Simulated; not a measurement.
Data:

```xyz
4
Lattice="3.4717 0.0000 0.0000 1.7358 5.1224 0.0000 0.0000 0.0000 3.7221" Properties=species:S:1:pos:R:3 pbc="T T T"
P      3.4717     1.1077     0.2026
P      1.7358     4.0148     3.5195
P      1.7358     1.1077     1.6585
P      3.4717     4.0148     2.0637
```

No spin polarisation.

Calculations: PBEsol-D3(BJ)/PAW, no spin-orbit coupling. Settings: 18×18×15 k-points, 0.1 eV Fermi–Dirac smearing.

### Question
The cell is strained in the xy plane and relaxed along z. Predict the band gap, the mean stress in the xy plane and the space group.

### Answer
The band gap is zero at this level. Real black phosphorus is a semiconductor at ambient pressure, but PBEsol-D3(BJ) contracts its cell far too much and makes even the unstrained crystal metallic. The mean stress in the xy plane (compression positive) is -4.7 GPa and the space group is Cmce (No. 64).

The cells carry an imposed strain or load. Whether these cells are dynamically stable was not tested. The cell was made from P in the black-P type structure (space group Cmce, No. 64; layered, stacked along the Cartesian y axis) by this change: biaxial strain +3.61 %, plane normal [001], relaxed out of plane.
